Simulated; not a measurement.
Model: beta-cristobalite SiO2(100) with geminal silanols, 2x2 cell, lowest Si atoms H-capped and held; cell 10.3 x 10.3 Å; in-plane lattice constant set by hand; about 5 Å thick over the host's atoms, 20 atoms held. All values below come from PBE-D3(BJ) (plane waves to 420 eV, PAW). k mesh 1 x 1 x 1. The slab states were run without spin polarisation. No spin-orbit coupling. No Hubbard U. Slab thickness, cell and mesh are as stated and are not converged limits. No zero-point or entropy terms are included. Each state was relaxed from one prepared geometry.

One H2O a cell is brought to the surface left by an earlier step (WF6 exchanges a ligand with a surface O-H group and HF forms), after HF has left. Relaxed result near the molecule:

```csv
atom,x (Å),y (Å),z (Å)
O(40),1.930,4.936,6.107
H(41),2.256,5.218,6.976
H(43),8.916,5.529,7.011
O(46),6.607,10.318,6.666
H(47),6.427,9.700,7.395
O(50),5.283,5.579,7.115
W(a0),4.973,6.294,8.777
F(a2),4.629,7.135,10.421
F(a3),6.762,6.171,9.244
F(a4),3.142,6.489,8.379
F(a5),4.609,4.655,9.553
F(a6),5.284,8.031,8.106
O(d0),6.073,5.482,12.536
H(d1),5.536,4.824,13.004
H(d2),5.449,6.194,12.325
```

**Question.** What is the adsorption energy against the free H2O and the slab before, and how much of it is dispersion?

**Answer.** -0.09 eV (negative: bound); the D3 term gives -0.03 eV of it. Its closest contacts to the rest of the cell: H(d2)...F(a2) 2.28 Å, O(d0)...F(a2) 3.05 Å, H(d2)...F(a5) 3.28 Å.

The cristobalite slab is an idealised model of a hydroxylated silica surface, not a relaxed bulk phase.
